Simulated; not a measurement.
The parent structure is AgBr in the rock salt structure (space group Fm-3m, No. 225).

```xyz
2
Lattice="0.0000 2.8924 2.8924 2.8924 0.0000 2.8924 2.8924 2.8924 0.0000" Properties=species:S:1:pos:R:3 pbc="T T T"
Br     0.0000     0.0000     0.0000
Ag     2.8924     2.8924     2.8924
```

Cartesian axes are those of the cell as printed.

Computed with r2SCAN, PAW, 500 eV (scalar-relativistic without spin-orbit coupling).

Strains are applied to the cell and any free atomic positions relax; under biaxial strain the out-of-plane vector relaxes too.

One change was made to it. Results:

The pressure goes from zero to -1.81 GPa; the energy increases by 6.5 meV/atom; the gap character is still indirect, L → Γ.

Task: Name the change that was made.
A. isotropic strain +1.50 %
B. strain tensor (xx, yy, zz, yz, xz, xy) = (+1.65, −0.24, +1.85, −1.17, +0.75, +0.50) %
C. tensor shear ε_xy = −0.92 %
D. isotropic strain +2.89 %
E. biaxial strain −0.36 %, plane normal [001], relaxed out of plane

Result: A, isotropic strain +1.50 %. For comparison, the energy relative to the base in the other runs: isotropic strain +2.89 % gives +23 meV/atom; tensor shear ε_xy = −0.92 % gives +0.2 meV/atom; biaxial strain −0.36 %, plane normal [001], relaxed out of plane gives +0.1 meV/atom; strain tensor (xx, yy, zz, yz, xz, xy) = (+1.65, −0.24, +1.85, −1.17, +0.75, +0.50) % gives +4.4 meV/atom.

No phonon test of stability was made. Labels are those of the standard path for the cell's own space group.
